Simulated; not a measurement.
Effect of tensor shear ε_xz = +0.29 % on Ti

Take Ti in the hcp (Mg type) structure (space group P6_3/mmc, No. 194; a = 2.9398 Å, c = 4.6540 Å; relaxed with 0.1 eV smearing) as the base. Axes: x lies along a and z along c of the hexagonal cell.

One thing is altered: tensor shear ε_xz = +0.29 % (engineering shear γ = 0.0058); the atoms relax in the strained cell.

Method: Kohn–Sham DFT with the PBE functional, run with PAW and 420 eV plane waves, no spin-orbit coupling. Settings: 23×23×13 k-points, 0.1 eV Fermi–Dirac smearing.

The space group goes from P6_3/mmc (No. 194) to C2/c (No. 15) and the shortest interatomic distance shrinks by 0.007 Å (2.880 Å → 2.873 Å). The energy hardly moves and the pressure (mean of the normal stresses, compression positive) remains 0.0 GPa. The band gap is still zero and the stress (xx, yy, zz, yz, xz, xy; compression positive) is (0.0, 0.0, 0.0, 0.0, -0.2, 0.0) GPa.

Stability against distortions was not tested. All final runs are without spin polarisation.
